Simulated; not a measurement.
A run: Ca with a change (tensor shear ε_xy = +0.86 %); Kohn–Sham DFT with the PBE functional, run with PAW and 420 eV plane waves, spin-orbit coupling left out.

Input:

Input:
```yaml
crystal:
  lattice:
    - [0.0237639505, 2.7632500601, 2.7632500601]
    - [2.7632500601, 0.0237639505, 2.7632500601]
    - [2.7870140106, 2.7870140106, 0]
  atoms:
    - { symbol: Ca, position: [0, 0, 0] }
basis: { ecutwfc: 420, ecutrho_ratio: 4, xc_grid: 2, fft_grid_basis: typed }
kpoints: { mp_grid: { grid: [21, 21, 21] } }
hamiltonian:
  xc: pbe
  dispersion: none
  pseudopotentials: { kind: paw }
scf: { occupations: { method: fermi_dirac, width: 0.1 }, convergence: { dr2_threshold: 0.0000000001 } }
relax: { f_tol: 0.005, max_steps: 50 }
output: { forces: true, stress: true }
checkpoint: { write: state.ck, write_every: 1000 }
```

Output (explanatory and most iteration lines left out):

```
Relaxation: its limit of steps is 50 (relax.max_steps)
Pseudopotential: Ca, paw, valence charge 10
Crystal: 1 atoms, lattice volume = 42.195 Å³
Basis set: ecut = 420 eV, 869 PW (Γ), exchange–correlation on 54×54×54 points (8 copies of the dense FFT grid, shifted against one another)
Bands: 9, of which v1, the nominal top of the filled ones, is band 5 counted from 1 (4 counted from 0)
Symmetry: 8 space group operations
Space group: Immm (ITA 71), of the structure as read, at distance tolerance 3.5e-5 Å
k-points: 1331 of 9261
Functional: x = pbe(κ = 0.804, μ = 0.2195149727645171), c = pbe(β = 0.06672455060314922)
SCF iter   1: F=—  HF=-1816.880535 eV  |F-HF|=—  |Δ(HF+E_count)|=         —  Δρ=6.95e-4  dr2=1.93e-4  ethr=1.77e-3  ⟨swp⟩=5.8  Hψ=97997  notcnv=0
SCF iter   2: F=—  HF=-1816.880647 eV  |F-HF|=—  |Δ(HF+E_count)|=   1.12e-4  Δρ=4.06e-4  dr2=6.22e-5  ethr=1.93e-6  ⟨swp⟩=2.3  Hψ=29127  notcnv=0
SCF 1 converged in 8 iterations: F = -1816.880716 eV  dr2 = 5.56e-12
relax step   1: F+E_penalty+E_count = -1816.88071638 eV  Δ(F+E_penalty+E_count) = +0.000e0 eV  max|allowed force component| = 0.000e0 eV/Å  Δτ_max = 0.0000 Å  (8 SCF iters, accepted)
SCF converged after 8 iterations
Free energy (F): -1816.880716 eV
Internal energy: -1816.840349 eV  (E = F + TS)
E sigma→0 (E₀):  -1816.860533 eV
Entropy (-TS):   -0.040368 eV (-40.368 meV/atom)
Fermi energy:    4.945267 eV
--- Forces (eV/Å), atoms counted from 1 ---
  atom   1  Ca     0.00000000     0.00000000     0.00000000
--- Stress (GPa, compression-positive) ---
        0.013798      -0.270639       0.000000
       -0.270639       0.013798       0.000000
        0.000000       0.000000       0.003783
  P = ⅓ Tr σ = 0.0105 GPa (0.105 kbar)
--- Relaxed structure (1 steps of the walk, 1 accepted, 0 SCFs on fresh bases) ---
  atoms:
    - { symbol: Ca, position: [0.0, 0.0, 0.0] }
```

The cells carry an imposed strain or load. Whether these cells are dynamically stable was not tested. The cell was made from Ca in the fcc (Cu type) structure (space group Fm-3m, No. 225) by this change: tensor shear ε_xy = +0.86 %.
